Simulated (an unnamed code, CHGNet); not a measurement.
**Lattice constant a of PbI2 (R-3m, No. 166, 6 atoms in the cell; start COD 9009143) at several levels of theory**

No measured value is used here.

```
level (code)     value (Å)
---------------  ---------
CHGNet-r²SCAN        4.595
LDA (unnamed code)         4.465
PBE (unnamed code)           [?]
PBEsol (unnamed code)      4.540
r²SCAN (unnamed code)      4.628
```

Q: Fill in the missing entries.

A: 
- PBE (unnamed code), value (Å): 4.674

Density-functional levels without +SOC have no spin–orbit coupling. CHGNet-r²SCAN, PBE: the relaxation could not lower the start's symmetry, so the cell can be a saddle point above a distorted one. Cutoffs differ between the levels. The unnamed code's density-functional and Hartree–Fock values are scalar-relativistic unless marked +SOC, with PAW data made under PBE.

Machine-learned potentials (CHGNet-r²SCAN) are trained on DFT data: a solid inside that data is no test of them.
